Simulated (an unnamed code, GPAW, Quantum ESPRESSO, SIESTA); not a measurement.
**K₃Cd (Fm-3m, 4 atoms in the cell) computed with different codes at matched settings**

Relaxation of cell and atoms.

```
CELL_PARAMETERS angstrom
      0.00000     4.61034     4.61034
      4.61034     0.00000     4.61034
      4.61034     4.61034     0.00000
ATOMIC_POSITIONS crystal
  K  0.25000 0.25000 0.25000
  K  0.75000 0.75000 0.75000
  K  0.50000 0.50000 0.50000
  Cd 0.00000 0.00000 0.00000
```

Shared settings, as the unnamed code writes them: kpoints.mp_grid.grid = 4 4 4; scf.occupations.method = gaussian; scf.occupations.width = 0.05 eV. Potentials and cutoffs stand in the table.

| code | model | final volume (Å³/atom) | cutoff |
|---|---|---|---|
| unnamed code | LDA (PW92), PAW files made with PBE | 43.12 | 420 eV |
| GPAW | LDA (Perdew-Wang 92), GPAW PAW datasets LDA (gpaw-data 1.0.1) | 42.05 | 550 eV |
| SIESTA | LDA PW92, numerical atomic orbitals DZP, PseudoDojo LDA standard norm-conserving potentials (rewritten from UPF to PSML) | 46.96 | grid 300 Ry |
| Quantum ESPRESSO | LDA (PZ), GBRV 1.5 ultrasoft (LDA) pseudopotentials | 41.54 | 40 Ry |

The spread over the programs that give each value: final volume within 5.42 Å³/atom.

SIESTA uses small atom-centred bases, whose incompleteness enters pressures, forces and empty levels differently from a plane-wave cutoff. The same LDA comes in different parametrisations, which differ slightly. The programs treat the finite-basis stress differently while the cell relaxes: the unnamed code adds an estimate of it. At the final cells, pressures of −0.05 GPa (unnamed code), 0.06 GPa (GPAW), 0.04 GPa (SIESTA) and −0.58 GPa (Quantum ESPRESSO, whose basis is reset for the last run) remain. In so soft a crystal such pressures matter for the volume, so the small differences between the three plane-wave codes are not differences between their potentials alone.

The starting cell comes from a database of computed structures (which also holds hypothetical and non-ambient phases and stackings), without a prior relaxation at this level.

Keys are those of the unnamed code.
